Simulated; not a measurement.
Base system: ZnGeP2 in the chalcopyrite structure (space group I-42d, No. 122; a = 5.374 Å, c = 10.625 Å). Axes: x, y, z lie along a, b, c of the conventional cell.

Structures relaxed with LDA (plane waves to 420 eV, PAW, no SOC).

Base:

Simulated powder pattern, Cu Kα1, λ = 1.54056 Å (kinematic, ideal powder, no thermal factors, no anomalous dispersion; the 8 strongest lines at most, above 2 %, up to 2θ = 90°):

```
2θ (°)  I/Imax (%)    hkl
------  ----------  -----
28.86          100  (112)
33.32          9.7  (200)
47.83           20  (220)
48.13           40  (204)
56.83           28  (312)
57.35           14  (116)
77.84           11  (316)
89.43           13  (424)
```

After one change:

Simulated powder pattern, Cu Kα1, λ = 1.54056 Å (kinematic, ideal powder, no thermal factors, no anomalous dispersion; the 8 strongest lines at most, above 2 %, up to 2θ = 90°):

```csv
2θ (°),I/Imax (%)
28.79,100
33.06,9.9
47.46,21
48.12,39
56.46,28
57.64,13
77.79,11
88.86,13
```

Task: Name the change that was made.
A) biaxial strain +2.25 %, plane normal [001], relaxed out of plane
B) biaxial strain +1.50 %, plane normal [001], relaxed out of plane
C) biaxial strain +3.00 %, plane normal [001], relaxed out of plane
D) biaxial strain +0.75 %, plane normal [001], relaxed out of plane

Result: D, biaxial strain +0.75 %, plane normal [001], relaxed out of plane. Its volume per atom is 19.33 Å³ against 19.18 Å³, and its space group is I-42d (No. 122).

Stability against distortions was not tested.

The program is a first-principles code.
